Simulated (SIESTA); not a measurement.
## Short convergence ladders for Pd (Fm-3m, 1 atom in the cell)

```
Pd
1.0
    0.00000     1.95084     1.95084
    1.95084     0.00000     1.95084
    1.95084     1.95084     0.00000
Pd
1
Direct
  0.00000   0.00000   0.00000
```

Base method: SIESTA 5.4.2 with GGA PBE, numerical atomic orbitals DZP, PseudoDojo PBE standard norm-conserving potentials (rewritten from UPF to PSML).

Base settings: XC.functional = GGA; XC.authors = PBE; potentials = PseudoDojo PBE standard; PAO.BasisSize = DZP; PAO.EnergyShift = 0.005 Ry; MeshCutoff = 350 Ry; kgrid.MonkhorstPack = 7 7 7; OccupationFunction = FD; ElectronicTemperature = 1160.45 K; MaxSCFIterations = 150.

**The width of Fermi-Dirac smearing**

In this ladder: kgrid.MonkhorstPack = 12 12 12.

Narrow widths need finer meshes than wide ones, so the last steps can hold mesh noise.

Only quantities that move along the ladder and can be compared are tabulated; pressure is left out, as mesh noise can rule it at narrow widths, and forces vanish by symmetry.

| ElectronicTemperature | free energy less the last step's (meV/atom) |
|---|---|
| 11604.5 K | -1541.10 |
| 5802.26 K | -487.54 |
| 3481.36 K | -211.88 |
| 2320.9 K | -107.37 |
| 1160.45 K | -27.07 |
| 580.23 K | 0.00 |

Widest ElectronicTemperature that holds the free energy within 5 meV/atom: not settled: the last two steps still differ by 27 meV/atom, over half the tolerance, so the ladder does not show it.

**The width of Methfessel-Paxton smearing**

In this ladder: kgrid.MonkhorstPack = 12 12 12; OccupationFunction = MP; OccupationMPOrder = 1.

Narrow widths need finer meshes than wide ones, so the last steps can hold mesh noise.

Only quantities that move along the ladder and can be compared are tabulated; pressure is left out, as mesh noise can rule it at narrow widths, and forces vanish by symmetry.

| ElectronicTemperature | free energy less the last step's (meV/atom) |
|---|---|
| 11604.5 K | -49.45 |
| 5802.26 K | -20.31 |
| 3481.36 K | -6.70 |
| 2320.9 K | -2.66 |
| 1160.45 K | -1.04 |
| 580.23 K | 0.00 |

State of the free energy at the end of the ladder: still drifting one way, by 2.7 meV/atom over the last two steps, so the last step is no safe reference.

On the base run: the starting cell has typed, rounded lattice constants, without a prior relaxation at this level. Its lattice was rescaled by up to half a per cent. Spin polarisation is off. Values carry the incompleteness of an atom-centred basis. In the base run, with a pressure of about 8 GPa the cell is away from its equilibrium volume at this level.

Left out of this page: 4 runs of the series outside the window shown, repeating another row's setting, or not comparable.
